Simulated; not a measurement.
Consider Si (space group Ia-3, No. 206).

```xyz
8
Lattice="-3.3293 3.3293 3.3293 3.3293 -3.3293 3.3293 3.3293 3.3293 -3.3293" Properties=species:S:1:pos:R:3 pbc="T T T"
Si     0.6757     0.6757     0.6757
Si    -0.6757     2.6536     0.6757
Si     0.6757    -0.6757     2.6536
Si     2.6536     0.6757    -0.6757
Si     2.6536     2.6536     2.6536
Si     0.6757     4.0050    -0.6757
Si    -0.6757     0.6757     4.0050
Si     4.0050    -0.6757     0.6757
```

Cartesian axes are those of the cell as printed.

Calculations: unnamed code, PBE, PAW, cutoff 420 eV, no SOC.

Base values:

```
Item                             Value
-----------------------------  -------
Pressure                       0.0 GPa
Shortest interatomic distance  2.341 Å
```

Modification: the cell is compressed by 5.15 % along y with no lateral relaxation; the atoms relax in the strained cell.

Problem. What does the calculation give for the largest internal atomic displacement, energy relative to the base, pressure and shortest interatomic distance after the change?

Solution. The largest internal atomic displacement is 0.024 Å; the energy increases by 27 meV/atom; the pressure (mean of the normal stresses, compression positive) goes from zero to 4.8 GPa; the shortest interatomic distance decreases by 0.006 Å, from 2.341 Å to 2.335 Å.

No phonon test of stability was made. This is not the structure that Si has at room temperature and ambient pressure.
